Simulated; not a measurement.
# Defect calculation: Cu interstitial in zinc-blende InAs

Calculation: PBE, PAW (plane waves to 420 eV). Set-up: 64-site cell; 2×2×2 shifted k-points; start: void with 4In nearest; no spin–orbit coupling; no Hubbard U; the functional closes the host's gap; not converged in cell size.

Neighbours after relaxation, in Å: of the Cu atom: As 2.52, As 2.52, As 2.52, In 2.83, In 2.83, In 2.83, As 3.47.

The name describes the start; the neighbours show where the atoms ended.

```tsv
charge	moment (μB)	largest move off a lattice site (Å)
0†	quenched	0.11
```

† Not settled in this cell, so no level is given: charge 0: a level filled in part.

Starting moments that weren't kept: charge 0 began with 1 μB and ended with 0.0.

Only this one start is given here, so a lower site isn't ruled out.
